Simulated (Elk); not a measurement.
```
CELL_PARAMETERS angstrom
      3.67367     0.00000     0.00000
      0.00000     3.67367     0.00000
      0.00000     0.00000     3.67367
ATOMIC_POSITIONS crystal
  Fe 0.00000 0.50000 0.50000
  Fe 0.50000 0.00000 0.50000
  Fe 0.50000 0.50000 0.00000
  Fe 0.00000 0.00000 0.00000
  N  0.50000 0.50000 0.50000
```
Moments meant for the start (each program seeds them in its own way; μB, in the order of the atoms Fe Fe Fe Fe N): 4.0 4.0 4.0 4.0 0.0.

Computed with LDA (PW92), all-electron FP-LAPW, Elk's shipped species files, APW+lo basis with extra local orbitals run with Elk.

The set-up and first iterations of an Elk log for Fe4N (Pm-3m, 5 atoms in the cell):

```
│ Elk code version 10.2.4 │

All units are atomic (Hartree, Bohr, etc.)

│ Ground-state run starting from atomic densities │

Lattice vectors :
   6.942230174       0.000000000       0.000000000
   0.000000000       6.942230174       0.000000000
   0.000000000       0.000000000       6.942230174

Unit cell volume      :    334.5777271
Brillouin zone volume :   0.7413829234

Muffin-tin inner radius fraction :   0.1000000000E-01

Nuclei treated as point charges

Species :    1 (Fe)
 parameters loaded from : Fe.in
 name : iron
 nuclear charge    :   -26.00000000
 electronic charge :    26.00000000
 atomic mass :    101799.2074
 muffin-tin radius :    1.954922907
 number of radial points in muffin-tin :    497
 atomic positions (lattice), magnetic fields (Cartesian) :
   1 :   0.50000000  0.00000000  0.00000000    0.00000000  0.00000000 -2.00000000
   2 :   0.00000000  0.50000000  0.00000000    0.00000000  0.00000000 -2.00000000
   [... lines left out ...]
 using average radius
Maximum |G+k| for APW functions       :    4.038387813
Maximum (1/2)|G+k|²                   :    8.154288064
Maximum |G| for potential and density :    14.00000000
 potential will be trimmed for |G| > 2 gkmax
Constant for pseudocharge density :    7
Radial integration step length :    4

G-vector grid sizes :     32    32    32
Number of G-vectors :    15515

Maximum angular momentum used for
 APW functions                      :    8
 outer part of muffin-tin           :    6
 inner part of muffin-tin           :    2

Total nuclear charge    :   -111.0000000
Total core charge       :    42.00000000
Total valence charge    :    69.00000000
Total excess charge     :    0.000000000
Total electronic charge :    111.0000000

Effective Wigner radius, rₛ :   0.8961110091

Number of empty states         :   50
Total number of valence states :  170
Total number of core states    :   42

Conduction state local-orbitals added automatically
Total number of local-orbitals :  398

Exchange-correlation functional :      3     0     0
 Perdew-Wang/Ceperley-Alder, Phys. Rev. B 45, 13244 (1992)
 gradient requirement :    0
 local density approximation (LDA)

Smearing type :    3
 Fermi-Dirac
Smearing width :   0.3674930000E-02
Effective electronic temperature (K) :    1160.451112

Mixing type :    3
 Broyden mixing, J. Phys. A: Math. Gen. 17, L317 (1984)

Kohn-Sham potential initialised from atomic data
│ Self-consistent loop started │
│ Loop number : 1 │
 total energy                :     -5138.93149058
 total moment                :    10.52365380
│ Loop number : 2 │
 total energy                :     -5139.16923437
 total moment                :    10.51120622
RMS change in Kohn-Sham potential (target) :   0.3510072773     (  0.1000000000E-05)
Absolute change in total energy (target)   :   0.2377437897     (  0.1000000000E-03)
│ Loop number : 3 │
 total energy                :     -5139.37959377
 total moment                :    10.47963562
RMS change in Kohn-Sham potential (target) :   0.3571468054     (  0.1000000000E-05)
Absolute change in total energy (target)   :   0.2697953464     (  0.1000000000E-03)
│ Loop number : 4 │
 total energy                :     -5138.85993154
 total moment                :    10.28454764
RMS change in Kohn-Sham potential (target) :   0.3450528156     (  0.1000000000E-05)
Absolute change in total energy (target)   :   0.4522133920     (  0.1000000000E-03)
│ Loop number : 5 │
 total energy                :     -5139.17874355
 total moment                :    9.047989782
RMS change in Kohn-Sham potential (target) :   0.3201017607     (  0.1000000000E-05)
Absolute change in total energy (target)   :   0.2057586586     (  0.1000000000E-03)
│ Loop number : 6 │
 total energy                :     -5138.16680332
 total moment                :  -0.5271085433
RMS change in Kohn-Sham potential (target) :   0.2866540908     (  0.1000000000E-05)
   [... lines left out ...]
```

How does the run end?

The run converged in 27 iterations. Convergence of the loop says nothing yet on basis, mesh or lower states. It ends on: free energy E − TS -139778.2654 eV; Fermi level (on the code's own zero) 11.24 eV; size of the cell's spin moment 6.75 μB; site moments (μB, in the program's spheres or projections) Fe -1.29, Fe -1.29, Fe -1.29, Fe -2.80, N 0.01. The log goes on:

```
 total moment                :   -6.993234532
RMS change in Kohn-Sham potential (target) :   0.3463973847E-03 (  0.1000000000E-05)
   [... lines left out ...]
Absolute change in total energy (target)   :   0.3008824669E-03 (  0.1000000000E-03)
│ Loop number : 25 │
 total energy                :     -5136.75641986
 total moment                :   -6.750164078
RMS change in Kohn-Sham potential (target) :   0.3232711341E-05 (  0.1000000000E-05)
Absolute change in total energy (target)   :   0.2091912575E-04 (  0.1000000000E-03)
│ Loop number : 26 │
 total energy                :     -5136.75648448
 total moment                :   -6.749942379
RMS change in Kohn-Sham potential (target) :   0.9720706806E-06 (  0.1000000000E-05)
Absolute change in total energy (target)   :   0.6984796801E-04 (  0.1000000000E-03)
Convergence targets achieved

│ Loop number : 27 │

Energies :
 Fermi                       :     0.412924734624
 xc effective B-field        :    -0.256933630119
 external B-field            :      0.00000000000
 total energy                :     -5136.75650784
 (external B-field energy excluded from total)

Density of states at Fermi energy :    145.8591559
 (states/Hartree/unit cell)

Estimated indirect band gap :   0.5193752274E-04
 from k-point     15 to k-point     19
Estimated direct band gap   :   0.5619898098E-02
 at k-point      5

Charges :
 core                        :    42.00000000
 valence                     :    69.00000000
 interstitial                :    9.074329587
 muffin-tins (core leakage)
  species :    1 (Fe)
   atom    1                 :    24.12263399     (  0.3330598020E-09)
   atom    2                 :    24.12263399     (  0.3330598020E-09)
   atom    3                 :    24.12263399     (  0.3330598020E-09)
   [... lines left out ...]

Moments :
 interstitial                :  -0.9230014634E-01
 muffin-tins
  species :    1 (Fe)
   atom    1                 :   -1.289346809
   atom    2                 :   -1.289346809
   atom    3                 :   -1.289346809
   atom    4                 :   -2.802531241
  species :    2 (N)
   atom    1                 :   0.1286734636E-01
 total in muffin-tins        :   -6.657704323
 total moment                :   -6.750004469

│ Self-consistent loop stopped │
```

For comparison: a first run (DFT, PBEsol, all-electron FP-LAPW, Elk's shipped species files, APW+lo basis with extra local orbitals) was changed to give this one (xctype: 22 → default), and from it to this one the size of the net moment goes from 1.48 to 1.35 μB/atom.

The starting cell comes from a database of computed structures (which also holds hypothetical and non-ambient phases and stackings), without a prior relaxation at this level. The magnetic order is the one reached from the typed start; others were not searched systematically. Values depend on the basis (sphere radii, cutoffs, local orbitals), which need not be converged. The log's line on a gap gives a spacing of levels on this mesh, which the program prints for metals too.

The run was DFT, LDA (PW92), all-electron FP-LAPW, Elk's shipped species files, APW+lo basis with extra local orbitals. Main settings of its input:

```
setting                                                                                       value
--------  -----------------------------------------------------------------------------------------
spinpol                                                                                        true
rgkmax                                                                                          7.5
swidth                                                                                0.00367493 Ha
ngridk                                                                                        7 7 7
reducebf                                                                                        0.5
gmaxvr                                                                                    14 1/bohr
nxlo                                                                                              2
lorbcnd                                                                                        true
lmaxi                                                                                             2
nempty                                                                                  10 per atom
maxscl                                                                                          100
bfcmt     [[0.0, 0.0, -2.0], [0.0, 0.0, -2.0], [0.0, 0.0, -2.0], [0.0, 0.0, -2.0], [0.0, 0.0, 0.0]]
```
